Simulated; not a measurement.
LaAlO₃ under load (five-atom perovskite cell without octahedral tilts, space group P4/mmm; the real room-temperature phase is rhombohedral with tilted octahedra), PBEsol with spin-orbit coupling, rigid bands. Condition of this run: biaxial stress xx = yy = -2 GPa (compression positive) (the target of the relaxation). Band gap 3.34 eV, N_c = 1.06e19 cm⁻³ and N_v = 2.92e20 cm⁻³ at 300 K, conductivity masses along y (a = (3.79, 0.00, 0.00) Å; b = (0.00, 3.79, 0.00) Å; c = (0.00, 0.00, 3.76) Å) of 0.522 mₑ (electrons) and 1.97 mₑ (holes). Take k_BT = 0.02585 eV.

Q: Find the intrinsic carrier density and the intrinsic Fermi level.

A: n_i = √(N_c N_v) exp(−E_g/2k_BT) = 5.56e19 × exp(−64.60) = 4.9e-9 cm⁻³. The level lies (k_BT/2) ln(N_v/N_c) = 43 meV from mid-gap (positive towards the conduction band). Each 0.1 eV added to the gap lowers n_i by a factor of 6.9.

Q: A film of it is 3 nm thick, with its normal along the direction named. Estimate the confinement energies in an infinite well.

A: ħ²π²/(2m t²) = 0.376 eV·nm²/(m/mₑ × t²) gives 80.0 meV for electrons and 21.2 meV for holes, so the gap would widen to about 3.44 eV. Finite barriers and nonparabolic bands lower this, and with several valleys or bands the heaviest mass along the normal sets the lowest level, not this average.

Q: What thermal injection velocity √(2k_BT/πm) limits a ballistic channel along the direction named?

A: 7.45e6 cm/s for electrons and 3.83e6 cm/s for holes, a ratio of √(m_h/m_e) = 1.94, for dilute carriers.

Rigid bands with the computed gap, which PBEsol underestimates, so the real n_i is far lower; masses take one relaxation time for all states.
